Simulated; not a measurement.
# Li2S: response to strain

The reference is Li2S in the anti-fluorite structure (space group Fm-3m, No. 225; a = 5.655 Å).

Strains are applied to the cell and any free atomic positions relax.

Method: PBEsol (plane waves to 420 eV, PAW, no spin-orbit coupling).

Notes on the quantities. energy relative to the base: free energy F.

```tsv
isotropic strain (%)	energy relative to the base (meV/atom)
-3	17.5
-2.5	12.0
-1.5	4.2
-1	?
0	0.0
0.5	0.4
1	1.7
2	6.7
3	14.7
```

Question: Fit ΔE = Aε² + Bε³ (ε in %) to the rows shown and predict the withheld row.

Answer: Least squares on the printed values gives A = 1.79 and B = -0.052 meV/atom (largest residual 0.0 meV/atom); this predicts 1.8 meV/atom, and the run gives 1.8 meV/atom, in agreement.

Whether these cells are dynamically stable was not tested.

The program is a code for electronic structure.
